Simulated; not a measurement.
A structure of (Ru,Mo) alloy cell Mo3Ru (hexagonal close-packed start) off equilibrium:

```xyz
32
Lattice="1.9817 -7.8679 -4.4647 -1.9849 7.8601 -4.4563 6.5589 1.9821 4.4680" Properties=species:S:1:pos:R:3 pbc="T T T"
Mo     1.7388    -0.7637    -3.3613
Ru     0.1869     1.9013    -3.3513
Mo     2.1619    -5.9509    -3.3437
Mo     2.4704     6.8162    -3.2715
Ru     2.8884     1.6652    -3.3007
Mo     2.8750     1.6665     1.1048
Mo     1.3522     4.3450    -3.3286
Mo     3.3301    -3.4780    -3.3593
Mo    -0.2380     7.0557    -3.3323
Mo     7.1625    -1.2640     1.1303
Mo     5.5611     1.4421     1.1346
Mo     4.0545     4.0944    -3.3545
Ru     4.0170     4.1149     1.1575
Mo     4.4569    -1.0156    -3.4240
Mo     5.1591     6.5875     1.1122
Ru     5.6173     1.4231    -3.3115
Mo     2.5395    -2.1395    -1.1173
Mo     0.9625     0.5541    -1.1152
Mo     0.9784     0.5361    -5.5642
Ru     3.2473     5.4703    -1.1219
Mo     3.6893     0.3194    -1.1372
Ru     3.6638     0.3118    -5.5886
Mo     2.0964     3.0402    -1.1222
Mo     4.0880    -4.8830    -1.0985
Ru     2.4733    -2.1835    -5.5746
Mo    -0.6424     3.2638    -5.5414
Ru     6.4319     0.0997     3.3274
Mo     4.8014     2.7992    -1.1046
Mo     6.7998    -5.1426    -1.1035
Mo     5.2247    -2.3966    -1.1142
Mo     1.3614    -4.6271    -5.6099
Mo     6.3651     0.0672    -1.1061
```

Method: PBE (plane waves to 420 eV, PAW). Scalar-relativistic, without spin–orbit coupling; the runs are not spin-polarised. Its k-point mesh 5×5×5, Fermi–Dirac width 0.05 eV.

Problem. What forces act on the atoms (eV/Å, in the order given), and what is the pressure?

Solution. 
```json
[
 {"atom": "Mo1", "Fx": "-0.113", "Fy": "-0.066", "Fz": "0.368"},
 {"atom": "Ru2", "Fx": "-0.078", "Fy": "-0.020", "Fz": "-0.264"},
 {"atom": "Mo3", "Fx": "0.191", "Fy": "0.410", "Fz": "-0.184"},
 {"atom": "Mo4", "Fx": "0.113", "Fy": "0.016", "Fz": "-0.313"},
 {"atom": "Ru5", "Fx": "-0.039", "Fy": "0.232", "Fz": "0.497"},
 {"atom": "Mo6", "Fx": "-0.186", "Fy": "-0.281", "Fz": "-0.384"},
 {"atom": "Mo7", "Fx": "0.283", "Fy": "0.264", "Fz": "-0.227"},
 {"atom": "Mo8", "Fx": "-0.378", "Fy": "0.112", "Fz": "0.083"},
 {"atom": "Mo9", "Fx": "0.530", "Fy": "0.172", "Fz": "-0.456"},
 {"atom": "Mo10", "Fx": "-0.342", "Fy": "-0.250", "Fz": "-0.308"},
 {"atom": "Mo11", "Fx": "-0.365", "Fy": "-0.111", "Fz": "-0.311"},
 {"atom": "Mo12", "Fx": "0.325", "Fy": "0.132", "Fz": "-0.385"},
 {"atom": "Ru13", "Fx": "-0.487", "Fy": "-0.220", "Fz": "0.724"},
 {"atom": "Mo14", "Fx": "-0.120", "Fy": "-0.187", "Fz": "0.367"},
 {"atom": "Mo15", "Fx": "0.134", "Fy": "0.070", "Fz": "0.373"},
 {"atom": "Ru16", "Fx": "0.402", "Fy": "0.027", "Fz": "0.401"},
 {"atom": "Mo17", "Fx": "0.521", "Fy": "-0.081", "Fz": "0.049"},
 {"atom": "Mo18", "Fx": "0.112", "Fy": "0.256", "Fz": "0.323"},
 {"atom": "Mo19", "Fx": "-0.246", "Fy": "-0.227", "Fz": "-0.296"},
 {"atom": "Ru20", "Fx": "-0.044", "Fy": "-0.095", "Fz": "-0.526"},
 {"atom": "Mo21", "Fx": "-0.132", "Fy": "-0.004", "Fz": "0.258"},
 {"atom": "Ru22", "Fx": "-0.039", "Fy": "0.229", "Fz": "-0.341"},
 {"atom": "Mo23", "Fx": "-0.178", "Fy": "0.006", "Fz": "0.396"},
 {"atom": "Mo24", "Fx": "0.236", "Fy": "-0.019", "Fz": "-0.348"},
 {"atom": "Ru25", "Fx": "-0.764", "Fy": "-0.389", "Fz": "0.043"},
 {"atom": "Mo26", "Fx": "0.213", "Fy": "0.065", "Fz": "-0.222"},
 {"atom": "Ru27", "Fx": "0.713", "Fy": "0.152", "Fz": "-0.422"},
 {"atom": "Mo28", "Fx": "-0.221", "Fy": "0.202", "Fz": "0.001"},
 {"atom": "Mo29", "Fx": "0.182", "Fy": "-0.046", "Fz": "0.112"},
 {"atom": "Mo30", "Fx": "0.256", "Fy": "0.227", "Fz": "0.308"},
 {"atom": "Mo31", "Fx": "-0.107", "Fy": "-0.354", "Fz": "0.243"},
 {"atom": "Mo32", "Fx": "-0.371", "Fy": "-0.222", "Fz": "0.442"}
]
```

Pressure: -1.70 GPa.
